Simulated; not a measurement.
# Response to strain in BN

Start from BN in the h-BN type structure (space group P6_3/mmc, No. 194; a = 2.500 Å, c = 6.411 Å; layered, stacked along the Cartesian z axis). Axes: x lies along a and z along c of the hexagonal cell.

Strains are applied to the cell and any free atomic positions relax; under biaxial strain the out-of-plane vector relaxes too.

The values are results of PBEsol-D3(BJ), no spin-orbit coupling, not measurements.

Candidates:
(a) biaxial strain −4.27 %, plane normal [001], relaxed out of plane
(b) biaxial strain −0.31 %, plane normal [001], relaxed out of plane
(c) uniaxial strain ε_xx = +0.98 %
(d) tensor shear ε_yz = +2.04 %

Before the change:

- Band gap = 4.08 eV

Question: Order them by band gap, lowest first.

Answer: (c) uniaxial strain ε_xx = +0.98 % (4.03 eV), (d) tensor shear ε_yz = +2.04 % (4.07 eV), (b) biaxial strain −0.31 %, plane normal [001], relaxed out of plane (4.09 eV), (a) biaxial strain −4.27 %, plane normal [001], relaxed out of plane (4.29 eV)

No phonon test of stability was made.
